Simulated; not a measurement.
The reference is SiS₂ (space group Ibam, No. 72; a = 5.8031 Å, b = 9.8918 Å, c = 5.5455 Å; made of chains).

Calculations: r2SCAN, PAW, 500 eV (no spin-orbit coupling).

For the base:

The gap character is indirect, Σ₀–Γ (22 % along) → k = (3/8, 3/8, -3/8) in the run's primitive reciprocal basis, the band gap is 3.31 eV and the density is 1.92 g/cm³. The smallest direct gap is 3.61 eV.

One thing is altered: every Si is replaced by Pt; the structure is relaxed again.

**Question.** What does the calculation give for the gap character, band gap, density and smallest direct gap after the change?

**Answer.** The gap character changes from indirect, Σ₀–Γ (22 % along) → k = (3/8, 3/8, -3/8) in the run's primitive reciprocal basis to indirect, T → Γ; the band gap drops by 2.89 eV to 0.42 eV; the density goes up by 4.75 g/cm³, from 1.92 g/cm³ to 6.67 g/cm³; the smallest direct gap falls by 3.002 eV, from 3.61 eV to 0.60 eV.

Spin-orbit coupling, missing from the scalar runs, can matter with Pt. Whether these cells are dynamically stable was not tested. As relaxed here, PtS2 is a hypothetical phase, not in the database extracts checked. PtS2 changed shape or symmetry markedly on relaxing and may have left the parent's structure type. No dispersion term is included, though the crystal is made of layers, chains or molecules, so its spacings can come out too wide.
